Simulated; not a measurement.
Functionals compared on H on the unreconstructed (0001) surface of MoP (top plane P), one in a 2x2 cell, started at the site 'top P', in the program (plane waves, PAW). The structure was relaxed with PBE; the other rows are single points on it, each with its references at the same level. Adsorption energies are against the clean slab and half an H2 molecule. Cutoff 420 eV (500 eV for r2SCAN).

Model: 29-atom slab, 9.6 Å thick at the start under the adsorbate (thin: gaps and levels are the slab's own), 5x5x1 mesh, Fermi-Dirac 0.1 eV, dipole correction, 12 atoms held, the rest relaxed; start symmetry kept, larger cells not searched; no spin, no spin-orbit, no U, no dispersion correction.

```
functional  adsorption energy (eV)  work function of the top face (eV)  change of the work function (eV)           rough cost of the single point
----------  ----------------------  ----------------------------------  --------------------------------  ---------------------------------------
PBE                          -0.76                                5.34                             -0.21                                        –
RPBE                           [?]                                 [?]                               [?]  about 2.3 core-minutes (a rough figure)
```

### Question
Fill in the missing entries.

### Answer

- RPBE, adsorption energy (eV): -0.67
- RPBE, work function of the top face (eV): 5.27
- RPBE, change of the work function (eV): -0.21

The program is an electronic-structure code.
